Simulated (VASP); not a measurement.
**MgO: stress against strain**

MgO (rock salt, Fm-3m, 8.906 Å³/atom and stress up to 0.23 GPa in the relaxed cell, cube axes along x, y and z) under an equal strain ε along x and y, with z held. LDA in VASP (plane waves, PAW), 600 eV, 12×12×12 Γ-centred mesh, Gaussian smearing 0.05 eV; ions are relaxed, or left where forces stay under 0.02 eV/Å, within the symmetry of each cell. Stress is positive for a compressed cell.

Here s stands for strain and y for stress xx.

```
strain (%)  stress xx (GPa)
----------  ---------------
-1.50                  7.04
-1.00                  4.46
-0.50                  2.04
0.00                  -0.23
0.50                  -2.36
1.00                  -4.35
1.50                  -6.22
3.00                      ?
```

The 7 complete rows are fitted with a straight line, y against s. Means: s 0, y 0.054. About the means, the sum of products is -30.900 and the sum of squares of s is 7.0000; the slope is their ratio. Least squares gives y = 0.054 - 4.4143·s. Residuals (row less fit): 0.365, -0.008, -0.221, -0.284, -0.207, 0.010, 0.347; standard error 0.292 (degrees of freedom: 5). The slope gives the elastic constants C11 + C12 = 441 ± 11 GPa (± standard error of the fit, which holds the terms cut off).

Q: Estimate the missing y (s = 3.00); what did the run itself give?

A: y = 0.054 - 4.4143 × 3.0 = -13.189 GPa. The calculation gives -11.12 GPa, 2.069 GPa above the prediction (11.4 % of the range of y in the table). The row lies outside the fitted rows, so this is an extrapolation. From the scatter of the fitted rows alone, a prediction at this place has a standard error of 0.455 GPa, so the miss is 4.5 times that.

A polynomial of degree 2 through the 12 other runs of the series gives -10.95 there, so most of the miss is curvature that the fit leaves out. Rows are the converged runs of the series near zero and its far end, less any whose ions stayed unrelaxed beside relaxed ones; series whose fitted rows scatter by over a few per cent of the range, as at a crossing or softening among them, aren't shown in this form. Most that stay on the fit to the last digits aren't either.
